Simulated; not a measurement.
A frame of ab initio MD of amorphous Hf36O72 on silicon (110) on the last leg of its preparation, 262 fs into this leg, kinetic temperature 978 K, at a set volume with only the inner silicon atoms (Si25 to Si60) held. The leg lasts 0.3 ps and starts with fresh velocities, so the frame isn't in equilibrium. It is a model cell: composition and starting density were chosen by hand.

```xyz
192
Lattice="10.9400 0.0000 0.0000 0.0000 11.6036 0.0000 0.0000 0.0000 24.8806" Properties=species:S:1:pos:R:3 pbc="T T T"
Si     4.0089    11.6493     0.1821
Si    10.7898     2.2759     0.2513
Si     3.8405     3.9481     0.1128
Si    11.0190     6.0793    -0.0761
Si     4.0693     7.9882     0.6841
Si    11.0302     9.9210     0.1220
Si     9.4187    11.9142     0.4735
Si     5.3513     2.0435     0.1917
Si     9.6594     4.2123     0.1725
Si     5.3682     5.9886     0.2158
Si     9.5759     7.8647     0.4903
Si     5.6762     9.8658     0.3003
Si     2.7544    11.4999     2.2604
Si     1.3663     1.8322     2.0172
Si     2.5603     3.7118     2.2483
Si     1.1861     5.8944     2.2249
Si     2.5469     7.8123     2.4004
Si     1.3396     9.6759     2.2912
Si     8.2286    11.7511     2.3713
Si     6.6784     2.0236     2.2397
Si     8.2081     3.9612     2.1171
Si     6.7574     5.7137     2.0820
Si     8.0692     7.6005     2.2032
Si     7.0023     9.7869     2.3341
Si     4.1020     0.0000     4.1680
Si     0.0000     1.9340     4.1680
Si     4.1020     3.8680     4.1680
Si     0.0000     5.8020     4.1680
Si     4.1020     7.7360     4.1680
Si     0.0000     9.6700     4.1680
Si     9.5720     0.0000     4.1680
Si     5.4700     1.9340     4.1680
Si     9.5720     3.8680     4.1680
Si     5.4700     5.8020     4.1680
Si     9.5720     7.7360     4.1680
Si     5.4700     9.6700     4.1680
Si     2.7350     0.0000     6.1020
Si     1.3670     1.9340     6.1020
Si     2.7350     3.8680     6.1020
Si     1.3670     5.8020     6.1020
Si     2.7350     7.7360     6.1020
Si     1.3670     9.6700     6.1020
Si     8.2050     0.0000     6.1020
Si     6.8370     1.9340     6.1020
Si     8.2050     3.8680     6.1020
Si     6.8370     5.8020     6.1020
Si     8.2050     7.7360     6.1020
Si     6.8370     9.6700     6.1020
Si     4.1020     0.0000     8.0360
Si     0.0000     1.9340     8.0360
Si     4.1020     3.8680     8.0360
Si     0.0000     5.8020     8.0360
Si     4.1020     7.7360     8.0360
Si     0.0000     9.6700     8.0360
Si     9.5720     0.0000     8.0360
Si     5.4700     1.9340     8.0360
Si     9.5720     3.8680     8.0360
Si     5.4700     5.8020     8.0360
Si     9.5720     7.7360     8.0360
Si     5.4700     9.6700     8.0360
Si     2.5694    11.1494     9.7463
Si     1.4055     1.8996     9.8367
Si     2.7387     3.8816     9.9820
Si     1.4023     5.8910    10.0173
Si     2.8039     7.7590    10.0582
Si     1.1639     9.4982     9.9178
Si     8.2351     0.2341    10.0100
Si     6.7657     2.0500     9.9238
Si     8.3056     3.8585     9.9948
Si     7.0079     5.8208     9.9154
Si     8.1869     7.7953    10.0129
Si     7.0343     9.7244     9.9423
Si     3.7585    11.3143    11.9005
Si     0.2977     1.5804    11.7713
Si     4.1867     3.4416    11.7518
Si    -0.3471     5.7478    12.0302
Si     5.0317     7.7395    11.0858
Si    -0.0192     9.1911    12.1016
Si     9.4554    11.3861    12.0095
Si     5.2367     1.4869    11.6510
Si     9.9613     3.5564    12.0292
Si     5.2575     5.6769    11.8503
Si     9.1030     7.6711    12.2986
Si     5.7285     9.9948    11.9906
Hf     1.8392     1.9815    20.5628
Hf     6.4730     7.7340    13.7442
Hf     7.8324     5.6631    16.6920
Hf     4.6009     1.2441    19.2555
Hf    10.7740     8.4421    22.6450
Hf     8.0849    10.3265    22.8524
Hf     6.2790     5.3021    21.9851
Hf     0.1302    11.3606    14.9377
Hf     6.8793     3.7591    13.7087
Hf     2.3246    10.8388    22.0535
Hf     7.3427     2.2855    23.2261
Hf     7.6634     8.1765    19.9436
Hf     4.4033     3.5858    16.4994
Hf    11.0858     5.9222    17.3291
Hf     7.5749     0.0341    20.1926
Hf     2.0023     4.5405    14.0570
Hf    10.9173    11.0938    19.8964
Hf     9.9874     4.2097    21.5056
Hf     0.4347     7.8145    14.5266
Hf     1.8877     1.9896    23.4883
Hf     9.6994     9.4302    17.1686
Hf     7.4400     1.1858    17.1621
Hf     5.2208     6.4897    18.8029
Hf     3.3606     7.1245    15.9374
Hf     4.2141     9.8763    14.4383
Hf     2.4774    10.4395    17.2767
Hf     9.6377     3.0597    15.3112
Hf     6.0487     9.3695    17.1609
Hf     2.1385     5.8745    22.7276
Hf     4.8150     8.2528    22.1142
Hf     7.3923     3.8376    19.2724
Hf    10.3053     2.5961    18.4587
Hf     1.8778     8.1618    19.5540
Hf     7.0286    11.6970    14.1544
Hf     2.4452     4.9054    19.5105
Hf     3.0153     1.1219    14.1846
O      1.6646    10.1499    19.3452
O      0.5462    10.0689    21.7404
O      9.1182     8.4412    21.5010
O      6.9027     9.8808    21.0126
O      7.2461     7.3416    15.6369
O      9.9591     7.4845    16.7554
O      3.2018     2.8564    19.0355
O      6.1003     9.4476    23.6477
O      6.3299     5.7234    13.0733
O      2.2939     8.3865    14.6218
O      0.7540     6.6396    19.1278
O      6.8837     0.7403    22.0312
O      9.1882     3.0500    20.0909
O      8.9278     8.8370    24.0642
O      0.4194    10.6344    17.1079
O      2.2072     8.2010    17.6037
O      5.2416     1.8484    17.3163
O      6.2795     9.9192    15.2145
O      5.4124     4.8092    20.1571
O      8.8133     3.1791    13.1052
O      3.6113     8.4723    23.8934
O      3.4498     5.2594    15.2778
O      2.9876    11.7618    23.7526
O      2.5809     4.4465    21.3350
O      8.9736     3.7904    23.4888
O      9.2053    12.1715    18.8489
O      9.2001    11.2446    21.3627
O      8.2800    12.0058    24.0219
O      7.8275     9.0948    18.1131
O      7.3307     6.4104    18.8801
O      2.9187     2.6501    15.5707
O      8.0761     4.8928    20.9513
O      0.3778     3.7757    14.2518
O      6.1551     3.3526    22.4137
O      1.1140     1.0367    13.1991
O      6.6071     1.9728    19.7567
O      8.3554    11.1850    16.3356
O      1.5220     7.6080    21.9578
O      6.2618    11.2878    18.3162
O      0.7781     6.1524    13.2717
O      6.2321     4.6903    17.5770
O      3.7587     9.5671    21.2241
O      0.5656     4.0527    19.7373
O      2.5541     3.7871    23.7536
O      6.6130     6.0503    24.0119
O     10.3851     9.4275    15.0884
O      2.9969     3.1265    12.9509
O      6.5962     1.6558    12.7449
O      3.6710     5.2479    18.0047
O      1.1875     6.1588    15.7652
O      2.2261    11.2170    15.2309
O      6.4723     7.2220    21.2451
O      5.3498     3.4088    14.8459
O      0.7062     1.2277    19.0586
O     10.2759     1.2675    15.6950
O      7.6234     1.8715    15.2087
O      4.4900     7.6586    14.2239
O      0.1704     5.5439    22.0853
O      3.2938     6.7438    19.9777
O     10.7502     4.0107    16.9399
O      8.4884     2.8223    17.6210
O      4.2101     6.3978    22.4028
O      4.7482     0.2266    14.4835
O      9.8889     9.3550    19.2212
O      3.5705     0.0976    18.0573
O      8.2010     4.6240    15.1290
O      5.0744     7.4186    17.0423
O      0.5017     2.6764    21.8841
O      8.6618    -0.2763    13.4539
O      4.0249     9.6563    16.3921
O      3.5100     0.9429    20.9644
O      5.6920     8.6074    19.1150
```

All values below come from PBE, scalar-relativistic without spin-orbit coupling (plane waves to 420 eV, PAW). Sampling: the zone centre alone; Fermi-Dirac width 0.1 eV; no spin polarisation. One k-point is coarse where levels lie close to the Fermi energy, as here: forces can move by some tenths of an eV/Å on a denser mesh.

Problem. List the forces that the calculation returns.

Solution. 
```csv
atom,Fx,Fy,Fz
Si1,1.88,-0.18,2.04
Si2,0.72,-2.05,0.59
Si3,0.20,0.20,1.43
Si4,0.59,0.09,1.05
Si5,1.02,0.93,-2.89
Si6,-0.02,-0.35,1.75
Si7,1.20,-0.20,-1.32
Si8,-0.22,-0.04,0.16
Si9,-0.64,0.09,-0.32
Si10,-0.55,-0.37,0.10
Si11,0.85,1.89,-0.57
Si12,-1.90,-0.63,1.44
Si13,0.10,0.55,-0.72
Si14,-1.09,-0.66,1.37
Si15,1.22,2.44,-0.47
Si16,0.45,-0.98,-1.04
Si17,0.65,-1.30,-0.16
Si18,-0.80,1.22,-1.18
Si19,-1.20,0.24,-0.02
Si20,0.85,0.09,-0.85
Si21,0.22,-0.84,0.15
Si22,-1.13,0.23,1.30
Si23,0.47,1.29,0.85
Si24,-0.48,-0.77,-0.88
Si25,0.28,0.16,0.05
Si26,0.36,-0.17,-0.66
Si27,-0.47,-0.10,-0.30
Si28,-0.63,0.08,0.50
Si29,0.00,-0.01,0.17
Si30,-0.56,0.12,0.14
Si31,0.76,0.38,1.09
Si32,-0.42,0.28,0.69
Si33,-0.10,0.08,-0.51
Si34,0.15,-0.14,-0.63
Si35,-0.34,-0.32,-0.31
Si36,0.02,0.11,-0.22
Si37,-0.05,0.07,-0.10
Si38,0.12,0.11,-0.08
Si39,-0.02,0.01,-0.02
Si40,0.09,-0.04,-0.13
Si41,0.04,-0.01,0.02
Si42,0.12,-0.01,0.00
Si43,-0.12,-0.01,-0.01
Si44,0.00,-0.05,-0.09
Si45,-0.17,0.02,-0.09
Si46,-0.11,0.02,-0.05
Si47,-0.15,0.01,-0.03
Si48,0.03,-0.06,0.09
Si49,0.16,-0.59,-0.25
Si50,-0.45,0.01,-0.60
Si51,0.01,0.11,-0.09
Si52,0.29,0.10,0.29
Si53,-0.15,-0.04,0.23
Si54,-0.98,-0.24,-1.12
Si55,0.15,0.30,0.43
Si56,-0.36,0.16,-0.50
Si57,0.20,-0.14,-0.20
Si58,0.37,-0.03,0.19
Si59,-0.04,0.07,0.23
Si60,0.40,0.01,0.34
Si61,1.26,3.62,1.07
Si62,1.39,-1.25,-0.14
Si63,-0.06,-0.03,-0.69
Si64,-1.02,-0.83,0.62
Si65,0.43,0.05,-0.47
Si66,-0.36,-1.70,1.81
Si67,-0.08,-1.23,-0.28
Si68,0.30,-0.39,-0.09
Si69,0.43,-0.25,0.72
Si70,-1.78,-0.33,0.13
Si71,0.95,-0.79,0.50
Si72,-1.70,1.48,-0.16
Si73,-0.30,-0.70,-1.13
Si74,-1.40,-0.88,1.35
Si75,-0.45,1.33,0.41
Si76,0.99,1.36,-1.28
Si77,-0.38,1.38,-0.39
Si78,-0.13,1.80,-0.38
Si79,2.31,-0.41,-2.16
Si80,1.96,-0.18,-0.18
Si81,0.07,-0.02,-2.14
Si82,-0.85,-1.47,-2.58
Si83,-0.32,-0.55,-0.83
Si84,0.61,-0.65,-0.14
Hf85,-0.11,1.82,-0.76
Hf86,0.22,0.00,1.32
Hf87,-1.70,3.80,1.40
Hf88,0.25,1.32,-1.47
Hf89,-1.35,-0.85,-0.04
Hf90,-1.53,-1.13,-1.14
Hf91,-0.80,0.75,-0.08
Hf92,0.84,-2.59,-1.19
Hf93,-0.69,-1.74,-0.43
Hf94,2.36,-0.18,-1.49
Hf95,1.85,-2.97,1.43
Hf96,1.40,1.31,0.14
Hf97,-0.50,-0.03,2.09
Hf98,-2.34,0.11,2.55
Hf99,-0.28,0.76,0.38
Hf100,2.43,1.35,-0.03
Hf101,-3.09,-1.01,0.32
Hf102,-0.27,-1.68,1.03
Hf103,0.24,-0.46,-0.60
Hf104,-1.91,0.00,0.01
Hf105,-2.49,0.88,1.15
Hf106,-1.46,-2.65,0.63
Hf107,0.09,-0.57,1.73
Hf108,-0.02,0.27,0.73
Hf109,-0.53,-1.10,-1.85
Hf110,-2.89,-1.17,1.08
Hf111,0.49,1.70,-1.39
Hf112,0.87,-0.58,2.92
Hf113,0.73,-0.71,-0.74
Hf114,0.99,0.90,2.59
Hf115,-1.60,1.52,2.02
Hf116,0.95,0.52,2.22
Hf117,0.84,-1.20,1.63
Hf118,-3.96,0.75,2.37
Hf119,-0.53,-0.41,-0.20
Hf120,-0.12,3.36,-0.78
O121,1.04,0.39,-0.23
O122,-0.16,-0.17,-0.35
O123,0.51,-0.34,1.03
O124,0.79,0.69,0.25
O125,0.22,-0.52,-0.82
O126,0.28,-0.33,-0.49
O127,0.17,-0.68,0.70
O128,1.37,0.10,-1.66
O129,2.05,-0.37,2.85
O130,-0.44,0.77,0.79
O131,-0.45,-1.38,-0.24
O132,0.59,-0.62,-0.54
O133,-0.26,-1.89,-2.45
O134,-0.51,0.01,-0.81
O135,-0.43,0.97,-1.08
O136,0.89,0.67,-0.88
O137,1.48,1.82,-0.80
O138,-0.18,-0.39,-1.81
O139,1.43,-0.09,-0.08
O140,-0.54,-0.48,2.56
O141,0.08,-0.40,0.66
O142,0.81,-0.08,0.12
O143,-1.20,0.56,-0.58
O144,0.46,-0.28,1.63
O145,-0.37,-0.45,-0.56
O146,-0.93,0.37,-0.27
O147,0.48,0.09,-0.26
O148,1.02,-0.64,1.40
O149,0.33,0.01,-2.20
O150,0.80,-0.07,-1.07
O151,-0.99,-0.58,-0.33
O152,-0.77,0.71,0.98
O153,-4.20,-2.70,1.54
O154,-2.23,2.11,-1.16
O155,-0.06,-0.43,1.10
O156,0.14,-0.05,-1.36
O157,-0.48,-0.46,-0.07
O158,0.34,0.80,-0.78
O159,0.62,0.49,0.52
O160,0.54,-0.33,-0.43
O161,0.63,-0.76,-1.17
O162,-2.00,1.04,-0.45
O163,-0.89,-1.44,-1.96
O164,1.38,1.24,1.03
O165,-0.73,-0.49,-1.46
O166,-0.40,1.36,0.04
O167,-0.41,0.24,0.46
O168,-0.87,0.09,0.94
O169,0.80,0.00,-3.07
O170,1.20,1.01,-1.62
O171,-0.77,-0.30,0.31
O172,-1.12,0.01,0.84
O173,1.54,0.44,-0.86
O174,0.49,0.14,0.02
O175,0.08,1.70,1.05
O176,0.01,0.45,-0.19
O177,1.75,0.96,0.79
O178,1.22,1.86,0.90
O179,0.79,1.58,-0.64
O180,0.01,-2.52,-0.45
O181,-0.87,0.99,-1.20
O182,-0.03,-1.40,0.53
O183,0.93,0.67,0.53
O184,1.95,0.57,-0.56
O185,0.03,0.64,1.00
O186,-0.06,-1.01,-0.73
O187,-0.70,-0.06,-1.59
O188,0.13,-0.45,2.09
O189,3.66,-0.45,-0.86
O190,1.17,-0.88,-0.06
O191,0.74,-1.25,0.04
O192,-0.99,-1.48,0.15
```
(forces in eV/Å)
